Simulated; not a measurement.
Unnamed-code run on NaNiO2 (Cm, 4 atoms in the cell): self-consistent single point

Method of the run: LDA (PW92), default PAW files made with PBE (plane waves; the unnamed code).

Input:

Unnamed-code input:
```yaml
# NaNiO2
crystal:
  lattice:
    - [2.649372, -1.405666, 0.000000]
    - [2.649372, 1.405666, 0.000000]
    - [-1.949695, 0.000000, 5.144097]
  atoms:
    - { symbol: Na, position: [0.503576, 0.503576, 0.509720] }
    - { symbol: Ni, position: [0.000000, 0.000000, 0.000000], spin: 2.0 }
    - { symbol: O, position: [0.285290, 0.285290, 0.802830] }
    - { symbol: O, position: [0.714710, 0.714710, 0.197170] }
basis:
  ecutwfc: 30.9 Ry
kpoints:
  mp_grid:
    grid: [10, 10, 5]
hamiltonian:
  xc: lda
  pseudopotentials:
    kind: paw
magnetization:
  spin_polarized: true
scf:
  occupations:
    method: fermi_dirac
    width: 0.0015 Ry
output:
  forces: true
  eigenvalues: true
  stress: true
```

Log, with long lists cut:

```
WARN dft: RAYON_NUM_THREADS=1 ignored (pool sized by the plan → 1); use --threads N
Pseudopotentials: kind: paw
Pseudopotential: Na, paw, valence charge 9
Pseudopotential: Ni, paw, valence charge 18
Pseudopotential: O, paw, valence charge 6
Crystal: 4 atoms, lattice volume = 38.315 Å³
Basis set: ecut = 420.4159175005146 eV, 735 PW (Γ)
Bands: 25, of which v1, the nominal top of the filled ones, is band 20 counted from 1 (19 counted from 0)
Symmetry: 2 space group operations
Space group: Cm (ITA 8), of the structure as read, at distance tolerance 3.4e-5 Å
Magnetic group: BNS 8.32 (UNI 39), of the structure as read, at distance tolerance 3.4e-5 Å
k-points: 141 of 500 (time reversal used)
PAW frozen core: Na, regenerated for the run's functional, and the local potential with it
PAW frozen core: Ni, regenerated for the run's functional, and the local potential with it
PAW frozen core: O, regenerated for the run's functional, and the local potential with it
Initial density: superposition of atomic densities (chi_scale 0.1, normalization cell, long waves kept (reshape's long-wave potential 0.10 eV rms))
Starting moments: Σ|m| = 2 μB on 1 of 4 sites
Initial wavefunctions: pseudopotential atomic-orbital guess
Eigensolver: davidson
Functional: x = slater, c = lda
SCF iter   1: F=—  HF=-8350.251694 eV  |F-HF|=—  |Δ(HF+E_count)|=         —  Δρ=1.59e-1 (↑7.43e-2 ↓1.59e-1)  dr2=5.85e0  dr2_m=3.21e0  M=0.884 μB ∫|m|=0.893 μB  β_m=0.30  ethr=3.10e-3  ⟨swp⟩=5.0  Hψ=27464  notcnv=0
Mixer restart at iter 1: flushing history
all-band conjugate gradients solve this SCF's bands
preconditioner: auto → Kerker (q_TF=auto, 2.736 Å⁻¹)
spin=Collinear: Kerker preconditioning applied to the charge; magnetization (m = ρ↑ − ρ↓) channel mixes plain (no charge-response kernel on spin).
SCF iter   2: F=—  HF=-8350.266751 eV  |F-HF|=—  |Δ(HF+E_count)|=   1.51e-2  Δρ=7.90e-2 (↑6.42e-2 ↓7.90e-2)  dr2=1.29e0  dr2_m=1.29e0  M=0.998 μB ∫|m|=1.007 μB  β_m=0.45  ethr=3.10e-3  ⟨swp⟩=3.3  Hψ=14580  notcnv=0  defer=199
preconditioner: auto → none
SCF iter   3: F=—  HF=-8350.275511 eV  |F-HF|=—  |Δ(HF+E_count)|=   8.76e-3  Δρ=9.01e-2 (↑2.06e-2 ↓9.01e-2)  dr2=3.60e0  dr2_m=5.32e-1  M=0.882 μB ∫|m|=0.893 μB  β_m=0.38  ethr=3.10e-3  ⟨swp⟩=2.9  Hψ=14528  notcnv=0  defer=198
SCF iter   4: F=—  HF=-8350.173158 eV  |F-HF|=—  |Δ(HF+E_count)|=   1.02e-1  Δρ=1.17e-2 (↑1.17e-2 ↓8.17e-3)  dr2=6.76e-2  dr2_m=1.01e-2  M=0.999 μB ∫|m|=1.014 μB  β_m=0.46  ethr=3.10e-3  ⟨swp⟩=3.5  Hψ=14525  notcnv=0  defer=191
SCF iter   5: F=—  HF=-8350.155850 eV  |F-HF|=—  |Δ(HF+E_count)|=         —  Δρ=7.50e-3 (↑7.50e-3 ↓7.39e-3)  dr2=7.74e-2  dr2_m=1.22e-3  M=0.999 μB ∫|m|=1.016 μB  β_m=0.46  ethr=1.73e-4  ⟨swp⟩=2.8  Hψ=14051  notcnv=0  defer=194
Mixer restart at iter 5: flushing history
SCF iter   6: F=—  HF=-8350.151961 eV  |F-HF|=—  |Δ(HF+E_count)|=   3.89e-3  Δρ=4.58e-3 (↑3.72e-3 ↓4.58e-3)  dr2=2.47e-2  dr2_m=6.27e-4  M=0.999 μB ∫|m|=1.017 μB  β_m=0.39  ethr=1.73e-4  ⟨swp⟩=3.3  Hψ=13226  notcnv=0  defer=194
SCF iter   7: F=—  HF=-8350.151383 eV  |F-HF|=—  |Δ(HF+E_count)|=   5.78e-4  Δρ=2.11e-3 (↑2.11e-3 ↓1.69e-3)  dr2=2.02e-3  dr2_m=2.40e-4  M=1.000 μB ∫|m|=1.017 μB  β_m=0.63  ethr=6.33e-5  ⟨swp⟩=3.1  Hψ=11881  notcnv=0  defer=195
SCF iter   8: F=—  HF=-8350.153379 eV  |F-HF|=—  |Δ(HF+E_count)|=   2.00e-3  Δρ=1.59e-3 (↑1.09e-3 ↓1.59e-3)  dr2=2.18e-3  dr2_m=7.78e-5  M=1.000 μB ∫|m|=1.018 μB  β_m=0.54  ethr=5.18e-6  ⟨swp⟩=2.1  Hψ=14401  notcnv=0  defer=197
SCF iter   9: F=—  HF=-8350.153059 eV  |F-HF|=—  |Δ(HF+E_count)|=   3.21e-4  Δρ=5.74e-4 (↑3.59e-4 ↓5.74e-4)  dr2=2.43e-4  dr2_m=9.43e-6  M=1.000 μB ∫|m|=1.019 μB  β_m=0.63  ethr=5.18e-6  ⟨swp⟩=2.2  Hψ=11343  notcnv=0  defer=197
SCF iter  10: F=—  HF=-8350.153047 eV  |F-HF|=—  |Δ(HF+E_count)|=   1.17e-5  Δρ=1.17e-4 (↑6.82e-5 ↓1.17e-4)  dr2=8.76e-6  dr2_m=5.82e-7  M=1.000 μB ∫|m|=1.019 μB  β_m=0.61  ethr=6.24e-7  ⟨swp⟩=2.0  Hψ=8043  notcnv=0  defer=197
SCF iter  11: F=—  HF=-8350.153046 eV  |F-HF|=—  |Δ(HF+E_count)|=   8.65e-7  Δρ=2.16e-5 (↑2.10e-5 ↓2.16e-5)  dr2=4.43e-7  dr2_m=6.32e-8  M=1.000 μB ∫|m|=1.019 μB  β_m=0.63  ethr=2.25e-8  ⟨swp⟩=2.2  Hψ=8942  notcnv=0  defer=197
SCF iter  12: F=—  HF=-8350.153046 eV  |F-HF|=—  |Δ(HF+E_count)|=   7.59e-8  Δρ=7.68e-6 (↑4.30e-6 ↓7.68e-6)  dr2=1.14e-8  dr2_m=9.19e-9  M=1.000 μB ∫|m|=1.019 μB  β_m=0.71  ethr=1.14e-9  ⟨swp⟩=2.0  Hψ=9940  notcnv=0  defer=197
SCF iter  13: F=-8350.153046 eV  HF=-8350.153046 eV  |F-HF|=6.80e-9  |Δ(HF+E_count)|=   2.45e-9  Δρ=2.06e-6 (↑2.06e-6 ↓1.76e-6)  dr2=7.17e-9  dr2_m=1.64e-10  M=1.000 μB ∫|m|=1.019 μB  ethr=2.94e-11  ⟨swp⟩=5.7  Hψ=25197  notcnv=0
SCF 1 converged in 13 iterations: F = -8350.153046 eV  dr2 = 7.17e-9
SCF converged after 13 iterations
Magnetization: 0.9997 μB (19.9999 up, 19.0001 down)
Absolute magnetization: 1.0186 μB (∫|ρ↑−ρ↓|, with the PAW one-centre terms)
Spin contamination: 0.0036 ħ² per cell (⟨S²⟩ above its minimum at these occupations)
Per-site moments (μB) at R_I (Å): [(0.004233100923923336, 0.9313760037675172), (0.6708471646550136, 0.7796186875558614), (0.13009190945989269, 0.7796186875558614), (0.13372979349665076, 0.7796186875558614)]
Free energy (F): -8350.153046 eV
Harris-Foulkes:  -8350.153046 eV  (|F-HF|=6.80e-9)
Internal energy: -8350.152448 eV  (E = F + TS)
E sigma→0 (E₀):  -8350.152747 eV
Entropy (-TS):   -0.000598 eV (-0.149 meV/atom)
Fermi energy:    10.197825 eV
--- Per-component energies (eV) ---
  E_band       = -574.624180
  E_kinetic    = 747.744456
  E_local      = -6185.728900  (includes V_loc(G=0)·N_el)
  E_nonlocal   = 853.078156
  E_hartree    = 2492.307164
  E_xc         = -267.676221
  E_vxc        = -345.531704  (∫ρ·V_xc dr)
  E_paw        = -2096.405401  (= ΣΔE_a)
  E_vpaw       = -628.803773  (= ΣTr[D̂ρ^β])
  E_aug_tail   = 0.004975  (compensation charges beyond the density's cutoff)
  E_ewald      = -3894.245529
  E_core_change = 0.768853  (= ΣΔE_core)
  E_smearing   = -0.000598  (= −TS)
  E_closure    = -0.000000  (closes the sum)
  Σ components = -8350.153046   (vs F -8350.153046, Δ=0.00e0)
--- Forces (eV/Å), atoms counted from 1 ---
  atom   1  Na    -0.01311093     0.00000000    -0.28274364
  atom   2  Ni    -0.00648670     0.00000000     0.16613827
  atom   3  O      0.09981530     0.00000000     0.49147552
  atom   4  O     -0.08021615     0.00000000    -0.37492701
  max |Σ_I F_I| component: 5.69e-5 eV/Å
--- Stress (GPa, compression-positive) ---
       -3.395606       0.000000      -0.750611
        0.000000      -4.964365       0.000000
       -0.750612       0.000000      -5.916447
  P = ⅓ Tr σ = -4.7588 GPa (-47.588 kbar)
  The stress holds the Pulay correction. Without it, at fixed plane waves, as pw.x and ABINIT print it: P = -5.6762 GPa
--- Band table (eV; the first three rows and the last of 282) ---
  k-point 0 ↑: bands = ["-93.6402", "-54.5915", "-54.5484", "-54.1355", "-40.1941", "-12.8332", "-12.6122", "-12.5916", "-9.5299", "-7.6689", "3.1992", "4.2365", "4.5880", "7.4702", "7.5994", "7.7031", "7.7560", "7.8859", "8.5568", "10.2608", [...]
  k-point 1 ↑: bands = ["-93.6402", "-54.5915", "-54.5484", "-54.1355", "-40.1941", "-12.8486", "-12.6123", "-12.5916", "-9.4368", "-7.7690", "3.4055", "4.2431", "4.6008", "7.1220", "7.4988", "7.6798", "7.7566", "7.8484", "8.6415", "10.2860", [...]
  k-point 2 ↑: bands = ["-93.6403", "-54.5915", "-54.5484", "-54.1355", "-40.1941", "-12.8728", "-12.6123", "-12.5916", "-9.2603", "-7.9569", "3.8224", "4.2541", "4.6330", "6.4040", "7.4964", "7.6433", "7.7575", "7.8022", "8.6995", "10.3232", [...]
  k-point 140 ↓: bands = ["-92.7912", "-53.9152", "-53.8986", "-53.0210", "-40.1621", "-12.9364", "-12.6791", "-12.6321", "-7.9325", "-7.7198", "3.2777", "4.3879", "4.8215", "5.5981", "6.8849", "6.9288", "8.4144", "8.6968", "9.0782", "10.7480", [...]
```

The run converged in 13 iterations.

The starting cell comes from a database of computed structures (which also holds hypothetical and non-ambient phases and stackings), without a prior relaxation at this level. Its lattice was rescaled by up to half a per cent. One atom was moved a little off its site on purpose. With one magnetic atom in the cell only a parallel order is possible. With a pressure of about -5 GPa the cell is away from its equilibrium volume at this level. The unnamed code's pressure includes its estimate of the finite-basis (Pulay) stress. Without the estimate this run gives -5.68 GPa.

Cost on one core of a shared machine: roughly 30 s.
